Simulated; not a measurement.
```
Ru
1.0
    2.69534     0.00000     0.00000
   -1.34767     2.33423     0.00000
    0.00000     0.00000    17.50944
Ru
8
Direct
  0.00000   0.00000   0.99816
  0.33333   0.66667   0.12253
  0.66667   0.33333   0.24944
  0.00000   0.00000   0.37436
  0.33333   0.66667   0.50064
  0.66667   0.33333   0.62556
  0.00000   0.00000   0.75247
  0.33333   0.66667   0.87684
```

The numbers are results of PBE (plane waves to 420 eV, PAW), not measurements. No spin–orbit coupling; the runs are not spin-polarised. Its k-point mesh 27×27×6, Fermi–Dirac width 0.1 eV.

**Question.** This stack holds a planar fault. Which, and at what energy?

**Answer.** 1 × intrinsic fault in 3C of Ru (in a parent form that need not be the stable one), layers hcccccch; about -555 mJ/m² each.
